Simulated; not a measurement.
Cell of (MgS)7/(ZnSe)7 zinc blende (110) superlattice on Ge (MgS held in this type, which need not be the stable form) (the substrate's cell is 0.3 % off cubic on its mesh, so the two in-plane strains differ), with its geometry taken from a PBE run:

```xyz
28
Lattice="4.0777 0.0000 0.0000 0.0000 5.7507 0.0000 0.0000 0.0000 28.1145" Properties=species:S:1:pos:R:3 pbc="T T T"
Mg     0.0000     0.0891     0.0166
S      2.0388     1.4931    -0.0057
Mg     2.0388     2.9760     1.9833
S      0.0000     4.3858     2.0096
Mg     0.0000     0.0997     3.9977
S      2.0388     1.5168     3.9861
Mg     2.0388     2.9723     5.9885
S      0.0000     4.3890     5.9885
Mg     0.0000     0.0997     7.9794
S      2.0388     1.5168     7.9910
Mg     2.0388     2.9760     9.9938
S      0.0000     4.3858     9.9675
Mg     0.0000     0.0891    11.9605
S      2.0388     1.4931    11.9828
Zn     2.0388     2.7974    13.9642
Se     0.0000     4.2289    13.9988
Zn     0.0000    -0.0833    16.0156
Se     2.0388     1.3515    15.9919
Zn     2.0388     2.7946    18.0192
Se     0.0000     4.2239    18.0307
Zn     0.0000    -0.0780    20.0458
Se     2.0388     1.3516    20.0458
Zn     2.0388     2.7946    22.0723
Se     0.0000     4.2239    22.0608
Zn     0.0000    -0.0833    24.0759
Se     2.0388     1.3515    24.0997
Zn     2.0388     2.7974    26.1274
Se     0.0000     4.2289    26.0928
```

Computed with HSE06 (plane waves to 420 eV, PAW). Scalar-relativistic, without spin–orbit coupling. Its k-point mesh 4×3×1, Fermi–Dirac width 0.01 eV. HSE06 ran on meshes of its own (4×3×1); its edges and gaps are taken over the mesh and over extra points off it, mostly where PBE has its edges.

Give the plane-averaged electrostatic potential energy of an electron along the normal (the smooth PAW potential), about its mean over the cell.


```
z (Å) | V (eV)
    0.000 |  -3.86
    0.439 | ############ -1.09
    0.879 | ############################# 2.83
    1.464 | ################# 0.02
    1.904 |  -3.82
    2.343 | ######## -1.98
    2.782 | ########################### 2.47
    3.368 | ##################### 1.13
    3.807 | ### -3.31
    4.246 | #### -2.87
    4.686 | ######################## 1.80
    5.271 | ######################### 1.98
    5.711 | ##### -2.68
    6.150 | ## -3.49
    6.589 | #################### 0.85
    7.175 | ############################ 2.62
    7.614 | ######### -1.77
    8.054 |  -3.81
    8.493 | ################ -0.18
    9.079 | ############################# 2.97
    9.518 | ############## -0.71
    9.957 |  -3.92
   10.396 | ########### -1.35
   10.836 | ############################ 2.76
   11.422 | ################## 0.27
   11.861 | # -3.69
   12.300 | ######## -2.06
   12.739 | ########################### 2.47
   13.325 | ##################### 0.94
   13.764 | ########## -1.59
   14.204 | ########### -1.43
   14.643 | ###################### 1.20
   15.229 | ########################## 2.16
   15.668 | ############# -0.90
   16.107 | ######### -1.70
   16.547 | ################## 0.23
   17.132 | ############################# 2.96
   17.572 | ############### -0.36
   18.011 | ######### -1.79
   18.450 | ############### -0.49
   18.889 | ############################# 2.78
   19.475 | ################### 0.47
   19.914 | ########## -1.65
   20.354 | ############ -1.09
   20.793 | ######################### 1.90
   21.379 | ####################### 1.40
   21.818 | ########### -1.32
   22.257 | ########## -1.54
   22.697 | ##################### 0.90
   23.282 | ########################### 2.37
   23.722 | ############# -0.84
   24.161 | ######### -1.71
   24.600 | ################# 0.12
   25.186 | ############################## 3.10
   25.625 | ################ -0.10
   26.064 | ######### -1.84
   26.504 | ############# -0.87
   27.089 | ############################## 3.13
   27.529 | #################### 0.87
   27.968 | ## -3.42
```
